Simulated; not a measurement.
# Generalised stacking-fault line: CaO (rock salt), {100} plane, cut in the gap of 2.42 Å between CaO and CaO layers, slip along 1/2<110>

Calculation: PBE (plane waves to 420 eV, PAW).

One fault in a tilted periodic cell of 6 layers (14.493 Å high, held); atoms relax along the normal alone, which with the held height raises the peaks somewhat. Slip vector 3.416 Å long. k-points: Γ-centred 8×8×2 mesh; occupations: Fermi-Dirac, 0.050 eV; spin polarisation not allowed. Scalar-relativistic, no spin-orbit coupling.

```json
[
 {"fraction of slip": "0.000", "γ (mJ/m²)": "0"},
 {"fraction of slip": "0.083", "γ (mJ/m²)": "120"},
 {"fraction of slip": "0.167", "γ (mJ/m²)": "439"},
 {"fraction of slip": "0.250", "γ (mJ/m²)": "842"},
 {"fraction of slip": "0.333", "γ (mJ/m²)": "1196"},
 {"fraction of slip": "0.417", "γ (mJ/m²)": "1423"},
 {"fraction of slip": "0.500", "γ (mJ/m²)": "1500"},
 {"fraction of slip": "0.583", "γ (mJ/m²)": "1423"},
 {"fraction of slip": "0.667", "γ (mJ/m²)": "1196"},
 {"fraction of slip": "0.750", "γ (mJ/m²)": "843"},
 {"fraction of slip": "0.833", "γ (mJ/m²)": "439"},
 {"fraction of slip": "0.917", "γ (mJ/m²)": "120"}
]
```

```yaml
highest_fault_energy_on_the_line: 1500 mJ/m² at 0.50 of the slip
inner minima (faults that can rest on this line): none on the points computed
steepest rise (ideal shear stress of rigid slip, from neighbouring points): 14 GPa
pressure_of_the_held_cell_at_the_peak: 1.34 GPa
```
